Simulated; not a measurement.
# Ni3Si, response to strain

Consider Ni₃Si in the Cu3Au type structure (space group Pm-3m, No. 221; a = 3.507 Å; not spin-polarised; relaxed with 0.1 eV smearing). Axes: x, y, z lie along the cube axes.

Strains are applied to the cell and any free atomic positions relax; under biaxial strain the out-of-plane vector relaxes too.

The values are results of PBE, scalar-relativistic without spin-orbit coupling, not measurements.

Notes on the quantities. pressure: mean of the normal stresses, compression positive; energy relative to the base: free energy F.

```json
[
 {"change": "base", "pressure": "0.0 GPa", "energy relative to the base": "0 meV/atom", "volume per atom": "10.78 Å³"},
 {"change": "biaxial strain −4.96 %, plane normal [001], relaxed out of plane", "pressure": "14.6 GPa", "energy relative to the base": "+66 meV/atom", "volume per atom": "10.20 Å³"},
 {"change": "biaxial strain −3.80 %, plane normal [001], relaxed out of plane", "pressure": "10.4 GPa", "energy relative to the base": "+37 meV/atom", "volume per atom": "10.34 Å³"},
 {"change": "biaxial strain +0.77 %, plane normal [001], relaxed out of plane", "pressure": "-1.6 GPa", "energy relative to the base": "+1.2 meV/atom", "volume per atom": "10.87 Å³"},
 {"change": "biaxial strain +0.92 %, plane normal [001], relaxed out of plane", "pressure": "-1.9 GPa", "energy relative to the base": "+1.8 meV/atom", "volume per atom": "10.88 Å³"},
 {"change": "uniaxial strain ε_xx = +4.48 %", "pressure": "-8.2 GPa", "energy relative to the base": "+20 meV/atom", "volume per atom": "11.27 Å³"},
 {"change": "uniaxial strain ε_zz = +1.67 %", "pressure": "-3.4 GPa", "energy relative to the base": "+2.9 meV/atom", "volume per atom": "10.96 Å³"}
]
```

Whether these cells are dynamically stable was not tested. Seeded moments were not kept for the base. The final runs are not spin-polarised.
